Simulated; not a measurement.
## (AlAs)6/(GaP)6 zinc blende (001) superlattice on AlAs

A (001) superlattice of 6 double layers of AlAs and 6 of GaP (both in the zinc blende type), in-plane lattice that of AlAs; the cell holds Al6As6Ga6P6; its two interfaces are unlike, and offsets are their mean. Offsets are the edge of GaP less that of AlAs.

Levels used, each named beside its values: PBE (plane waves to 420 eV, PAW); HSE06 (plane waves to 420 eV, PAW); HSE06 with spin-orbit coupling (plane waves to 420 eV, PAW). Geometries and values that name no level are of the first. Values not marked SOC have no spin–orbit coupling; PBE gaps are too small against experiment. Its k-point mesh 6×6×1, Fermi–Dirac width 0.01 eV. HSE06 ran on meshes of its own (5×5×4, 4×4×1); its edges and gaps are taken over the mesh and over extra points off it, mostly where PBE has its edges.

period: 33.10 Å
in-plane lattice vector: 4.051 Å
strain of bulk GaP held on this lattice, in plane and along the normal: +4.05 %, then -3.48 %
PBE gap of the superlattice over the mesh and listed points off it: 1.19 eV
HSE06+SOC gap of the superlattice over the mesh and listed points off it: 1.81 eV
valence offset, GaP less AlAs (PBE): +0.31 eV
conduction offset, GaP less AlAs (PBE): -0.25 eV
alignment (PBE): type I (straddling)
valence offset, GaP less AlAs (HSE06 edges on the PBE line-up): +0.34 eV
conduction offset, GaP less AlAs (HSE06 edges on the PBE line-up): -0.07 eV

```yaml
crystal:
  lattice:
    - [4.05122, 0.00000, 0.00000]
    - [0.00000, 4.05122, 0.00000]
    - [0.00000, 0.00000, 33.10212]
  atoms:
    - { symbol: Al, position: [0.00000, 0.00000, 0.99846] }
    - { symbol: As, position: [0.50000, 0.00000, 0.04155] }
    - { symbol: Al, position: [0.50000, 0.50000, 0.08470] }
    - { symbol: As, position: [0.00000, 0.50000, 0.12792] }
    - { symbol: Al, position: [0.00000, 0.00000, 0.17113] }
    - { symbol: As, position: [0.50000, 0.00000, 0.21436] }
    - { symbol: Al, position: [0.50000, 0.50000, 0.25758] }
    - { symbol: As, position: [0.00000, 0.50000, 0.30082] }
    - { symbol: Al, position: [0.00000, 0.00000, 0.34405] }
    - { symbol: As, position: [0.50000, 0.00000, 0.38731] }
    - { symbol: Al, position: [0.50000, 0.50000, 0.43055] }
    - { symbol: As, position: [0.00000, 0.50000, 0.47353] }
    - { symbol: Ga, position: [0.00000, 0.00000, 0.51705] }
    - { symbol: P, position: [0.50000, 0.00000, 0.55725] }
    - { symbol: Ga, position: [0.50000, 0.50000, 0.59740] }
    - { symbol: P, position: [0.00000, 0.50000, 0.63751] }
    - { symbol: Ga, position: [0.00000, 0.00000, 0.67762] }
    - { symbol: P, position: [0.50000, 0.00000, 0.71774] }
    - { symbol: Ga, position: [0.50000, 0.50000, 0.75784] }
    - { symbol: P, position: [0.00000, 0.50000, 0.79796] }
    - { symbol: Ga, position: [0.00000, 0.00000, 0.83806] }
    - { symbol: P, position: [0.50000, 0.00000, 0.87815] }
    - { symbol: Ga, position: [0.50000, 0.50000, 0.91830] }
    - { symbol: P, position: [0.00000, 0.50000, 0.95871] }
```
